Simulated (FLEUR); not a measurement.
## How far to go with the basis cutoff: BP (R3m, 2 atoms in the cell)

```xyz
2
Lattice="0.0000 2.2814 2.2814 2.2814 0.0000 2.2814 2.2814 2.2814 0.0000" Properties=species:S:1:pos:R:3 pbc="T T T"
B      0.0289     0.0289     0.0289
P      1.1407     1.1407     1.1407
```

Level of theory: PBE, all-electron FLAPW (FLEUR), scalar-relativistic valence.

Base settings: Kmax = 4.5 1/bohr; GmaxXC = 18 1/bohr; xcFunctional = pbe; jspins = 1; l_soc = F; mode = hist; fermiSmearingEnergy = 0.00183747 Htr; mesh (inpgen div1-3) = 3 3 3; inpgen gamma flag = false; Gmax = 18 1/bohr.

Moved along: Gmax, GmaxXC.

The second cell is the first with its lattice scaled by 0.98.

The mesh stays at the base's, so the ladder's end is converged at best in this setting alone.

Only quantities that move along the ladder and can be compared are tabulated; the gap is left out on so coarse a mesh.

The starting cell has typed, rounded lattice constants, without a prior relaxation at this level. Its lattice was rescaled by up to half a per cent. One atom was moved a little off its site on purpose. Values depend on the basis (sphere radii, cutoffs, local orbitals), which need not be converged. In the base run, forces exceed 1 eV/Å.

Steps (Kmax): 2.66 1/bohr; 2.85 1/bohr; 3.02 1/bohr; 3.18 1/bohr; 3.34 1/bohr; 3.49 1/bohr; 3.76 1/bohr; 4.02 1/bohr; 4.27 1/bohr; 4.5 1/bohr; 4.72 1/bohr; 4.93 1/bohr; 5.23 1/bohr; 5.51 1/bohr; 5.95 1/bohr.

Task: What is the coarsest Kmax that holds the energy of the compressed cell less the first within 0.2 meV/atom of the last step, with all finer ones?

Result: 4.5 1/bohr; the step before is off by 0.72 meV/atom.

Task: What is the coarsest Kmax that holds the forces within 0.005 eV/Å of the last step, with all finer ones?

Result: 3.76 1/bohr; the step before is off by 0.008 eV/Å.

Task: What is the coarsest Kmax that holds the free energy within 1 meV/atom of the last step, with all finer ones?

Result: 4.93 1/bohr; the step before is off by 1.3 meV/atom.

| Kmax | free energy less the last step's (meV/atom) | energy of the compressed cell less the first (meV/atom) | largest difference of a force vector from the last step's (eV/Å) |
|---|---|---|---|
| 2.66 1/bohr | 677.75 | 32.12 | 0.092 |
| 2.85 1/bohr | 454.26 | -4.95 | 0.103 |
| 3.02 1/bohr | 292.93 | 6.31 | 0.073 |
| 3.18 1/bohr | 149.57 | 72.39 | 0.030 |
| 3.34 1/bohr | 92.32 | 30.94 | 0.017 |
| 3.49 1/bohr | 54.06 | 40.26 | 0.008 |
| 3.76 1/bohr | 25.22 | 32.35 | 0.002 |
| 4.02 1/bohr | 11.89 | 32.87 | 0.000 |
| 4.27 1/bohr | 5.37 | 33.90 | 0.000 |
| 4.5 1/bohr | 2.73 | 33.33 | 0.000 |
| 4.72 1/bohr | 1.32 | 33.33 | 0.000 |
| 4.93 1/bohr | 0.66 | 33.22 | 0.000 |
| 5.23 1/bohr | 0.30 | 33.18 | 0.000 |
| 5.51 1/bohr | 0.12 | 33.17 | 0.000 |
| 5.95 1/bohr | 0.00 | 33.17 | 0.000 |

The energy difference between the two cells stays within 1 meV/atom of the last step's from 3.76 1/bohr on, the total only from 4.93 1/bohr on: much of the error is common to both cells and cancels.
